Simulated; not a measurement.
## MoP, response to strain

The parent structure is MoP (space group P-6m2, No. 187; relaxed with 0.1 eV smearing).

```xyz
2
Lattice="3.2422 0.0000 0.0000 -1.6211 2.8078 0.0000 0.0000 0.0000 3.1942" Properties=species:S:1:pos:R:3 pbc="T T T"
Mo     0.0000     0.0000     0.0000
P      1.6211     0.9359     1.5971
```

Cartesian axes are those of the cell as printed.

Strains are applied to the cell and any free atomic positions relax; under biaxial strain the out-of-plane vector relaxes too; under stress the whole cell relaxes.

Calculations: PBE, no spin-orbit coupling.

Notes on the quantities. pressure: mean of the normal stresses, compression positive.

```tsv
change	volume per atom	pressure	space group
base	14.54 Å³	0.0 GPa	P-6m2 (No. 187)
biaxial strain −3.12 %, plane normal [001], relaxed out of plane	13.93 Å³	8.4 GPa	P-6m2 (No. 187)
biaxial strain −1.54 %, plane normal [001], relaxed out of plane	14.24 Å³	3.9 GPa	P-6m2 (No. 187)
biaxial strain +4.94 %, plane normal [001], relaxed out of plane	15.53 Å³	-9.7 GPa	P-6m2 (No. 187)
isotropic strain −1.95 %	13.71 Å³	15.0 GPa	P-6m2 (No. 187)
uniaxial strain ε_xx = −1.94 %	14.26 Å³	4.2 GPa	Amm2 (No. 38)
uniaxial strain ε_xx = +3.03 %	14.98 Å³	-5.6 GPa	Amm2 (No. 38)
uniaxial stress, 5 GPa tension along x	14.68 Å³	–	Amm2 (No. 38)
tensor shear ε_xz = +0.18 %	14.54 Å³	0.0 GPa	C2 (No. 5)
tensor shear ε_xz = +3.91 %	14.52 Å³	1.8 GPa	C2 (No. 5)
```

Beyond what the load breaks, stability against distortions was not tested. All final runs are without spin polarisation. An odd electron count without spin: MoP.
